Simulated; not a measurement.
For a MoS2 polytype (P6₃/mmc, No. 194, 6 atoms in the cell; start mp-1018809) with Mo directly above Mo in neighbouring layers, as in 2H-NbS2 and unlike natural 2H-MoS2, PBE (plane waves, PAW) gives:

| Quantity | Result |
|---|---|
| lattice parameter a | 3.185 Å |
| lattice parameter c | 15.001 Å |

**Question.** What does PBE-D4 (PAW) give for the same quantities?

**Answer.** 
- lattice constant a: 3.159 Å (drops by 0.8 %)
- lattice parameter c: 12.212 Å (falls by 19 %)

Changes are worked out from the printed values. PBE lacks the dispersion that holds the layers together, so its energy is nearly flat along c and its c is only loosely fixed.

Unless a cell is named, each level is at its own relaxed cell (PBE 21.96, PBE-D4 17.59 Å³/atom).

The crystal itself was run without spin with PBE, PBE-D4; a magnetic state was not tried in these runs.

Caveats: the relaxation could not lower the start's symmetry, so the cell can be a saddle point above a distorted one (PBE, PBE-D4). The program's density-functional and Hartree–Fock values are scalar-relativistic unless marked +SOC, with PAW data made under PBE.

A start named mp-… is a Materials Project structure, which need not be a measured phase.
